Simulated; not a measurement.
Consider KI in the rock salt structure (space group Fm-3m, No. 225; a = 7.182 Å). Axes: x, y, z lie along the cube axes.

Computed with PBE (PAW; 420 eV plane waves; no spin-orbit coupling).

For the base:

The valence-band top at Γ comes out as 0.00, 0.00, 0.00 eV and the shortest interatomic distance is 3.591 Å.

Modification: biaxial strain +0.42 %, plane normal [111], relaxed out of plane (Cartesian); in-plane vectors clamped, the third vector and the atoms free.

Task: What happens to the out-of-plane strain?

Result: The out-of-plane strain amounts to -0.44 %.

Task: How does this affect the hole mass?

Result: The hole mass comes out as 0.52 mₑ out of plane, 2.7 mₑ in plane (at Γ).

Task: How does this affect the valence-band top at Γ?

Result: The valence-band top at Γ (three highest levels, from the VBM) changes from 0.00, 0.00, 0.00 eV to 0.00, -0.02, -0.02 eV.

Task: Estimate the effect on the shortest interatomic distance.

Result: The shortest interatomic distance rises by 0.005 Å (3.591 Å → 3.596 Å).

Spin-orbit coupling, missing from the scalar runs, can matter with I. The levels and masses belong to the bands next to the band gap. Effective masses come from finite differences of ±0.01 Å⁻¹. Stability against distortions was not tested.
